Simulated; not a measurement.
Defect calculation: V_Al in TiAl (P4/mmm)

These are PBE, PAW (plane waves to 420 eV) values and carry that method's errors. Set-up: 36-site cell; 4×4×5 shifted k-points; start: the Al site; no Hubbard U; not converged in cell size; the relaxation kept the symmetry of the starting site.

Neighbours after relaxation, in Å: of the emptied site: Al 2.84, Al 2.84, Al 2.84, Al 2.84, Ti 2.86, Ti 2.86, Ti 2.86, Ti 2.86 (the shell may go on).

Formation energies E_f are those of the neutral cell. Chemical conditions: Al-rich (Δμ(Al) = -0.48 eV, bounded by TiAl2 (I4_1/amd); only phases computed here count, gases as isolated molecules at 0 K); Ti-rich (Δμ(Al) = -0.65 eV, bounded by Ti3Al (P6_3/mmc); only phases computed here count, gases as isolated molecules at 0 K). Reference phases: Al: fcc Al.

| charge | moment (μB) | largest move off a lattice site (Å) | E_f, Al-rich (eV) | E_f, Ti-rich (eV) |
|---|---|---|---|---|
| 0 | not spin-polarised | 0.01 | 2.17 | 2.00 |

All states together cost very roughly 2.2 core-minutes.
